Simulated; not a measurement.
Carrier doping in hypothetical P6_3mc GeSe

The parent structure is GeSe (space group P6_3mc, No. 186; a = 4.710 Å, c = 5.685 Å; a hypothetical phase, not in the database extracts checked).

Carriers are added at fixed cell with a uniform background, and the atoms are relaxed; the Fermi–Dirac width is that of 300 K. In the two rows with the most electrons (7.0×10^21 and 1.0×10^22 cm⁻³) the buckled Ge–Se layers relax to flat ones and the space group becomes P6_3/mmc (No. 194), so their gaps belong to another structure than those of the other rows.

Calculations: DFT with PBEsol, PAW potentials and a 420 eV plane-wave cutoff, no SOC.

Notes on the quantities. Fermi level from band edge: Fermi level relative to the doped band's edge (positive inside the band; to 0.05 eV).

```csv
change,Fermi level from band edge,gap between the host's bands
undoped,–,0.54 eV
electrons 1.0×10^21 cm⁻³,+0.10 eV,0.54 eV
electrons 5.0×10^21 cm⁻³,+0.30 eV,0.49 eV
electrons 7.0×10^21 cm⁻³,+0.30 eV,0.28 eV
electrons 1.0×10^22 cm⁻³,+0.50 eV,0.25 eV
holes 1.0×10^21 cm⁻³,+0.25 eV,0.57 eV
holes 5.0×10^21 cm⁻³,+0.55 eV,0.68 eV
holes 7.0×10^21 cm⁻³,+0.70 eV,0.73 eV
holes 1.0×10^22 cm⁻³,+0.85 eV,0.81 eV
```

Carriers are added with a uniform compensating background; total energy and stress of such cells depend on the potential's zero and are not compared; many-body gap narrowing is missing at this level. Whether these cells are dynamically stable was not tested.
